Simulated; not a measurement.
Consider a (001) superlattice of 6 layers of SrSe and 6 of NaBr (both in the rock salt type), in-plane lattice that of SrSe; the cell holds Sr6Se6Na6Br6.

Computed with PBE (plane waves to 420 eV, PAW). Spin–orbit coupling is left out; PBE gaps are too small against experiment. Its k-point mesh 6×6×1, Fermi–Dirac width 0.01 eV.

### Question
Predict its period and gap.

### Answer
The period is 36.67 Å. The in-plane lattice vector is 4.450 Å and the PBE gap of the superlattice over the mesh and listed points off it is 2.34 eV.
